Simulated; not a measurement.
Base system: Cr in the bcc (W type) structure (space group Im-3m, No. 229; a = 2.849 Å; not spin-polarised; relaxed with 0.1 eV smearing). Axes: x, y, z lie along the cube axes.

The values are results of PBE (plane waves to 420 eV, PAW, no spin-orbit coupling), not measurements.

A first run, uniaxial strain ε_yy = +1.85 %, gives secant values C11 ≈ 460 GPa and C12 ≈ 130 GPa from its stress. A second run applies biaxial strain −1.44 %, plane normal [001], relaxed out of plane.

### Question
What does linear elasticity predict for −ε⊥/ε∥ in the second run, and what does the run give?

### Answer
Linear elasticity: 2 C12/C11 = 0.57. The run gives 0.61; any difference comes from nonlinear terms at these strains and numerical noise.

Stability against distortions was not tested. All final runs are without spin polarisation. Real Cr is antiferromagnetic at low temperature and ambient pressure, an order that this cell doesn't hold.

The program is a code for electronic structure.
